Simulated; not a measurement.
PbI2 (R-3m, No. 166, 6 atoms in the cell; start mp-569595)

Method: r²SCAN (plane waves, PAW).

Run with plane-wave cutoff 560 eV, 8×8×8 k mesh, Fermi–Dirac smearing 0.01 eV, scalar-relativistic PAW data made under PBE.

Cell (relaxed at this level):

```xyz
6
Lattice="2.3133 1.3356 14.6661 -2.3133 1.3356 14.6661 0.0000 -2.6712 14.6661" Properties=species:S:1:pos:R:3 pbc="T T T"
Pb     0.0000     0.0000    25.6574
Pb     0.0000     0.0000    18.3409
I      0.0000     0.0000     5.5373
I      0.0000     0.0000    38.4610
I      0.0000     0.0000    12.8529
I      0.0000     0.0000    31.1454
```

| Property | Result |
|---|---|
| band gap | 2.78 eV |

Note: the cell has widely spaced layers and the level no dispersion term, so their spacing and the moduli can rest on weak binding.

Spin–orbit coupling is not included; with these elements it can move the gap by several tenths of an eV or more.

The computed numbers hold no vibrational or temperature effects.

A start named mp-… is a Materials Project structure, which need not be a measured phase.

The program is an electronic-structure code.
